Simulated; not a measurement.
# A computed series for TiC: thickness series

Start from TiC in the rock salt structure (space group Fm-3m, No. 225; a = 4.333 Å). Axes: x, y, z lie along the cube axes.

Free-standing slabs (2 atom(s) a layer) normal to the z axis with 15 Å of vacuum; in-plane cell held at bulk.

Method: PBE (PAW, no SOC).

Notes on the quantities. excess energy per area of both faces: slab less bulk energy over the cell's area: twice a surface energy; uncertain by up to 0.2 J/m²; layer's space group: with vacuum.

| change | excess energy per area of both faces | layer's space group | thickness between the outermost nuclei | shortest interatomic distance |
|---|---|---|---|---|
| base | – | – | – | 2.167 Å |
| 1 layer | – | P4/mmm (No. 123) | – | 2.167 Å |
| 2 layers | 3.5 J/m² | P4/nmm (No. 129) | 2.16 Å | 2.096 Å |
| 3 layers | 3.4 J/m² | P4/mmm (No. 123) | 4.38 Å | 2.088 Å |
| 4 layers | 3.3 J/m² | P4/nmm (No. 129) | 6.58 Å | 2.085 Å |
| 5 layers | 3.3 J/m² | P4/mmm (No. 123) | 8.74 Å | 2.081 Å |
| 6 layers | 3.2 J/m² | P4/nmm (No. 129) | 10.91 Å | 2.077 Å |
| 7 layers | 3.3 J/m² | P4/mmm (No. 123) | 13.08 Å | 2.077 Å |

Slab and bulk use different k-meshes, which limits the precision of the excess energy. Stability against distortions was not tested. The final runs are not spin-polarised.
